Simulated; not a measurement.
## Pressure series in LiOsO3

Base system: LiOsO₃ (space group R3c, No. 161; a = 5.030 Å, c = 13.219 Å (hexagonal axes); a cell from a computed database, its experimental status unchecked).

Cell and atoms are relaxed at each pressure.

The values are results of PBEsol (plane waves to 420 eV, PAW, no spin-orbit coupling), not measurements.

```json
[
 {"variant": "base", "volume per atom": "9.65 Å³", "c/a ratio": "2.628"},
 {"variant": "pressure −2 GPa", "volume per atom": "9.77 Å³", "c/a ratio": "2.625"},
 {"variant": "pressure −1 GPa", "volume per atom": "9.71 Å³", "c/a ratio": "2.626"},
 {"variant": "pressure 0.3 GPa", "volume per atom": "9.64 Å³", "c/a ratio": "2.628"},
 {"variant": "pressure 0.7 GPa", "volume per atom": "9.61 Å³", "c/a ratio": "2.629"},
 {"variant": "pressure 1.5 GPa", "volume per atom": "9.57 Å³", "c/a ratio": "2.631"},
 {"variant": "pressure 3 GPa", "volume per atom": "9.49 Å³", "c/a ratio": "2.634"},
 {"variant": "pressure 5 GPa", "volume per atom": "9.39 Å³", "c/a ratio": "2.638"},
 {"variant": "pressure 7.5 GPa", "volume per atom": "9.27 Å³", "c/a ratio": "2.644"},
 {"variant": "pressure 10 GPa", "volume per atom": "9.15 Å³", "c/a ratio": "2.650"}
]
```

Load acts through the strain it causes; cell and atoms are relaxed under it. No phonon test of stability was made. No other phases were tried under pressure. Seeded moments were not kept for the base. No Hubbard U is applied, and correlation can decide whether such a compound is a metal. The final runs are not spin-polarised.

The program is a first-principles code.
